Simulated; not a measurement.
Adsorption energy and surface dipole of F on the 1x1 (100) surface of rock-salt LiF (cut with top plane F + Li), one in a 2x2 cell, started at the site 'top Li', worked from the runs' numbers; total energies count from the potentials' own zero.

Host crystal: rock-salt LiF, with a band gap (PBE, scalar-relativistic without spin-orbit coupling).

Computed with PBE (plane waves to 420 eV, PAW).

Slab: 33 atoms, 6.1 Å thick at the start under the adsorbate (thin: gaps and levels are the slab's own); k 4x4x1, smearing 0.01 eV, dipole-corrected; 16 atoms held, the rest relaxed; start symmetry kept, larger cells not searched; spin-polarised, ending with 1.0 μB a cell, that of one unpaired electron; orders that need a larger cell were not tried, no spin-orbit, no U, no dispersion correction. The slab shows no gap over 0.04 eV on its mesh. It is one chosen start, not shown to be the lowest state of the adsorbate.

| quantity | value |
|---|---|
| slab with the adsorbate | -17062.318 eV |
| clean slab, same cell and mesh | -16257.507 eV |
| reference, ½ F2(g) | -805.593 eV |
| area of the cell | 33.10 Å² |
| change of the step from the bottom to the top vacuum level | 1.465 eV |

Question: What is the adsorption energy against this reference?

Answer: E(slab + adsorbate) − E(slab) − E(reference) = 0.78 eV, so in this state the adsorbate is less stable than in the reference, at a coverage of 3.02 a nm².

Question: What dipole does adsorption add to the slab along the outward normal (Helmholtz relation, ε₀ = 0.005526 e/(V·Å))?

Answer: p = −ε₀·A·ΔV = -0.268 e·Å = -1.29 D; its negative end points to the vacuum, which raises the vacuum level.
